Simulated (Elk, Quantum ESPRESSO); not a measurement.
# Code comparison for PrCl3 (P6_3/m, 8 atoms in the cell)

Self-consistent single point.

```
CELL_PARAMETERS angstrom
      7.46968     0.00000     0.00000
     -3.73484     6.46893     0.00000
      0.00000     0.00000     4.28404
ATOMIC_POSITIONS crystal
  Pr 0.66667 0.33333 0.75000
  Pr 0.33333 0.66667 0.25000
  Cl 0.61078 0.69663 0.75000
  Cl 0.38922 0.30337 0.25000
  Cl 0.91415 0.61078 0.25000
  Cl 0.08585 0.38922 0.75000
  Cl 0.30337 0.91415 0.75000
  Cl 0.69663 0.08585 0.25000
```
Moments meant for the start (each program seeds them in its own way; μB, in the order of the atoms Pr Pr Cl Cl Cl Cl Cl Cl): 2.0 2.0 0.0 0.0 0.0 0.0 0.0 0.0.

All programs got the same cell, k-point mesh and kind of occupations, and the same starting moments (in Quantum ESPRESSO's words: occupations = smearing; smearing = fd; degauss = 0.0036749 Ry; nspin = 2; K_POINTS = automatic 3 3 5 0 0 0); potentials, basis and cutoffs are each program's usual ones.

```csv
code,model,size of the net moment (μB/atom),k-points,cutoff
Quantum ESPRESSO,"PBEsol, SSSP 1.1.2 efficiency (PBE) pseudopotentials",0.50,9,50 Ry
Elk,"PBEsol, all-electron FP-LAPW, Elk's shipped species files, default APW+lo basis",0.50,18,default
```

The spread over the programs that give each value: size of the net moment within 0.00 μB/atom.

The starting cell comes from a database of computed structures (which also holds hypothetical and non-ambient phases and stackings), without a prior relaxation at this level. Its lattice was rescaled by a random factor within 2.5 % of one. On Quantum ESPRESSO's run: Spin-orbit coupling is off. The magnetic order is the one reached from the typed start; others were not searched systematically. With U or open f shells several self-consistent states can exist. The f electrons are in the valence without U or exact exchange, which can misplace them near the Fermi level. Spin-orbit terms, which matter for f shells, are left out.

Q: What cannot be compared between the programs, and what does their agreement on the net moment leave open?

A: The net moments agree to the digits shown, but other quantities can still differ through the potentials and through what each basis and cutoff leave unconverged. The zero of total energies and Fermi levels follows the potentials and each program's conventions, so they are not compared here. Elk treats all electrons, but the usual bases taken here (sphere radii, linearisation, local orbitals, empty states) were not tested for convergence, so the values are no reference for the others. Site moments depend on each program's spheres or projections; the total moment of the cell does not. The programs reduce the same mesh by symmetry to different extents, which changes the work and not the result.

Left out of this page: unnamed code (with a known weakness of the program); FLEUR (stopped by limits of time or memory).
